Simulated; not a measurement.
Pair distribution function (Mo-Si) of composition Si2Mo, cell Si32Mo16, held well above this temperature first [in the run: it was liquid; mean temperature 2860 K (target 2880 K); density 4.93 g/cm³; mean pressure 1.9 GPa against a target of 0; one k-point, which a denser mesh shifts by -0.1 GPa in pressure and 0.08 eV/Å in forces], from MD at 2860 K. Method: PBE (plane waves, PAW). Volume per atom 17.09 Å³, mean pressure 1.9 GPa. The atoms began on random sites, so units and networks may differ from a laboratory melt's.

```
r (Å) | g(r)
     1.62 |  0.00
     1.70 |  0.00
     1.78 |  0.00
     1.86 |  0.00
     1.94 |  0.00
     2.02 |  0.01
     2.10 | # 0.06
     2.18 | #### 0.36
     2.26 | ########## 1.03
     2.34 | ################## 1.90
     2.42 | ######################## 2.46
     2.50 | ############################## 3.09
     2.58 | ############################# 2.94
     2.66 | ########################## 2.69
     2.74 | ####################### 2.41
     2.82 | ################## 1.89
     2.90 | ############### 1.53
     2.98 | ############ 1.20
     3.06 | ########## 1.07
     3.14 | ######### 0.93
     3.22 | ####### 0.72
     3.30 | ###### 0.66
     3.38 | ###### 0.64
     3.46 | ###### 0.60
     3.54 | ###### 0.57
     3.62 | ###### 0.61
     3.70 | ###### 0.62
     3.78 | ###### 0.64
     3.86 | ###### 0.65
     3.94 | ####### 0.75
     4.02 | ####### 0.72
     4.10 | ######### 0.91
     4.18 | ######## 0.79
     4.26 | ######### 0.97
     4.34 | ########## 1.01
     4.42 | ########### 1.09
     4.50 | ########### 1.09
     4.58 | ########## 1.02
     4.66 | ########### 1.10
```

**Question.** Read off where the first shell ends and the number of neighbours in it.

**Answer.** first minimum near 3.6 Å (g down to about 0.57); 8.2 Si round each Mo and 4.1 Mo round each Si in the shell, from n = 4πρ∫r²g(r)dr, with ρ the number density of the neighbouring element alone.
